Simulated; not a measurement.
**KZnF3 under a change: biaxial strain −0.60 %, plane normal [001], relaxed out of plane**

Consider KZnF$_{3}$ in the cubic perovskite structure (space group Pm-3m, No. 221; a = 4.127 Å). Axes: x, y, z lie along the cube axes.

The change: compressive biaxial strain of 0.60 % in the plane normal to [001], as in epitaxy on a mismatched substrate; the out-of-plane cell vector and the atoms relax.

Method: Kohn–Sham DFT with the PBE functional, run with PAW and 420 eV plane waves, scalar-relativistic without spin-orbit coupling. Settings: 8×8×8 k-points, 0.05 eV Fermi–Dirac smearing.

```csv
quantity,base,changed,shift
space group,Pm-3m (No. 221),P4/mmm (No. 123),–
shortest interatomic distance,206.4 pm,205.1 pm,-1.24 pm
energy relative to the base (free energy F),0 meV/atom,+0.4 meV/atom,+0.4 meV/atom
"pressure (mean of the normal stresses, compression positive)",0.01 GPa,0.52 GPa,+0.51 GPa
band gap,3.71 eV,3.70 eV,-0.01 eV
gap character,–,"indirect, A → Γ",–
smallest direct gap,5.22 eV,5.28 eV,+0.052 eV
electron mass,0.44 mₑ (at Γ),0.44 mₑ (at Γ),–
out-of-plane strain,–,+0.51 %,–
```

Masses are band curvatures over ±0.01 Å⁻¹ around the edge. Stability against distortions was not tested. Many cubic perovskites are stable only at high temperature; tilts and polar distortions were not tested. k-point labels follow each cell's own Brillouin zone.
